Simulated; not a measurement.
The starting structures come from a database of crystals and need not be the phases stable at ambient conditions.

Crystal: BaGaSiH (P3m1, not sure to be the ambient phase, 4 atoms a cell, 20.9 Å³ an atom); both levels run on this one cell.

Complex bands along the normal of (001) by the program (plane waves, PAW, no spin-orbit coupling). r2SCAN gives a gap of 0.81 eV and a slowest mid-gap decay of 0.184 1/Å.

Question: What does PBE give on the same cell, and what does that do to the current through 2 nm?

Answer: Gap 0.63 eV, κ = 0.150 1/Å. The mid-gap transmission through 2 nm changes by exp(2 × 20 × (0.184 − 0.150)) = a factor of 3.9 against r2SCAN.

The program is a quantum-chemistry and plane-wave code.
